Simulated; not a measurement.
# Refining one setting for a (100) slab of MgSn (cut from a parent of space group no. 123; 8 atoms in the cell)

```
CELL_PARAMETERS angstrom
      3.33196     0.00000     0.00000
      0.00000     4.22862     0.00000
      0.00000     0.00000    21.66180
ATOMIC_POSITIONS crystal
  Mg 0.00000 0.00000 0.30773
  Mg 0.00000 0.00000 0.46154
  Mg 0.00000 0.00000 0.61536
  Mg 0.00000 0.00000 0.76918
  Sn 0.50000 0.50000 0.23082
  Sn 0.50000 0.50000 0.38464
  Sn 0.50000 0.50000 0.53846
  Sn 0.50000 0.50000 0.69227
```

Computed with PBEsol, PAW files made with PBE (plane waves).

The starting cell comes from a database of computed structures (which also holds hypothetical and non-ambient phases and stackings), without a prior relaxation at this level. The slab is cut from that crystal, and its faces are unrelaxed.

Held fixed: kpoints.mp_grid.grid = 8 6 1; hamiltonian.xc = pbesol; hamiltonian.pseudopotentials = {kind: paw} (the program's default PAW files); scf.occupations.method = methfessel_paxton; scf.occupations.width = 0.136 eV; efield.axis = 3; efield.dipole_correction = true.

ΔF is the free energy per atom less that of the last row (28.0).

The series runs over vacuum between outermost atoms (Å) = 6.0; 8.0; 10.0; 12.0; 15.0; 18.0; 22.0; 28.0.

**Question.** From which setting on does the energy stay within 1 meV/atom of the last one?

**Answer.** From vacuum between outermost atoms (Å) = 8.0 on; the one before it is off by 6.5 meV/atom.

**Question.** From which setting on does the largest force stay within 0.005 eV/Å of the last one?

**Answer.** From vacuum between outermost atoms (Å) = 10.0 on; the one before it is off by 0.0079 eV/Å. The value it settles on is 0.515 eV/Å at this level of theory and with the other settings as held.

```csv
vacuum between outermost atoms (Å),ΔF (meV/atom),largest force (eV/Å),plane waves,iterations
6.0,-6.5,0.419,4827,10
8.0,-0.85,0.507,5385,11
10.0,-0.10,0.514,5945,11
12.0,-0.01,0.515,6471,11
15.0,0.00,0.515,7313,11
18.0,0.00,0.515,8111,11
22.0,0.00,0.515,9177,11
28.0,0.00,0.515,10869,11
```

Left out of this page: 3 runs of the series unsound by tests on forces, stress, charge or solver warnings; 1 run of the series outside the window shown, repeating another row's setting, or not comparable.

Keys are those of the program.
